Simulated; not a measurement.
Base system: YN in the rock salt structure (space group Fm-3m, No. 225; a = 4.8563 Å). Axes: x, y, z lie along the cube axes.

The change: uniaxial strain ε_yy = +5.50 %, all other strain components held at zero; the atoms relax in the strained cell.

Levels (PAW, earlier PAW set): PBEsol (420 eV, no SOC); PBEsol+SOC (420 eV, noncollinear with spin-orbit coupling).

The geometry is relaxed with PBEsol.

```
Quantity            Value
---------------  --------
PBEsol band gap   0.07 eV
PBEsol pressure  -7.3 GPa
```

With PBEsol+SOC at the same geometry, the band gap narrows from 0.07 eV to 0.05 eV and stays open; the pressure stays -7.3 GPa.

Single points use the geometry relaxed with PBEsol. Differences between runs with and without spin-orbit coupling are approximate. No phonon test of stability was made. Both gaps are close to the width of the smearing (0.05 eV). A zero or small gap of YN can be the functional's error rather than a property of the material.
